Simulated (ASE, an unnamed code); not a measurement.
One thermal frame of CoSi2, cell Co32Si64, first heated far above this temperature, then brought to it, below the measured melting point of 1599 K (tabulated, unchecked) (supercooled) [in the CHGNet run: it was liquid; mean temperature 1440 K (target 1440 K); density 4.52 g/cm³, volume +10 % from the start crystal's], 1440 K, computed in the unnamed code (plane waves, PAW) at several levels on the same positions and k-sampling (one point, (1/4, 1/4, 1/4)); no spin polarisation or spin-orbit coupling.

The frame comes from MD with CHGNet (ASE). The base level is PBE (cutoff 420 eV), whose static pressure on this k-sampling is 1.8 GPa. On the run's last frame a denser k-mesh moved the forces by 0.036 eV/Å rms, the static pressure by 0.00 GPa and the free energy by 1 meV/atom, which is about how far such values are converged. That check is the base level's. Differences between levels on one k-sampling err less than the absolute values. Cutoffs of the other levels: 500 eV for r2SCAN, the files' default (420 eV for most) otherwise. Volume per atom 14.08 Å³.

| level | static pressure less the base's (GPa) | rms force change from the base (eV/Å) | cost |
|---|---|---|---|
| PBE | 0 | 0 | (base) |
| r2SCAN | [?] | 0.11 | around 12 core-minutes (rough) |

Task: What belongs in the gaps?

Result: 
- r2SCAN, static pressure less the base's (GPa): -3.5

The unnamed code is an electronic-structure program.
